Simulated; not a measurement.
**Generalised stacking-fault line: C (diamond structure), {110} plane, cut in the gap of 1.26 Å, slip along 1/2<110>**

These are PBE (plane waves to 420 eV, PAW) values and carry that method's errors.

One fault in a tilted periodic cell of 12 layers (15.153 Å high, held); atoms relax along the normal alone, which with the held height raises the peaks somewhat. Slip vector 2.526 Å long. k-points: Γ-centred 7×10×2 mesh; occupations: Fermi-Dirac, 0.050 eV; spin polarisation not allowed. No spin-orbit coupling.

```tsv
fraction of slip	γ (mJ/m²)
0.000	0
0.083	661
0.167	2605
0.250	5590
0.333	8994
0.417	11919
0.500	13372
0.583	11919
0.667	8994
0.750	5591
0.833	2605
0.917	662
```

| Property | Result |
|---|---|
| highest fault energy on the line | 13400 mJ/m² at 0.50 of the slip |
| inner minima (faults that can rest on this line) | none on the points computed |
| steepest rise (ideal shear stress of rigid slip, from neighbouring points) | 160 GPa |
| pressure of the held cell at the peak | 9.59 GPa |
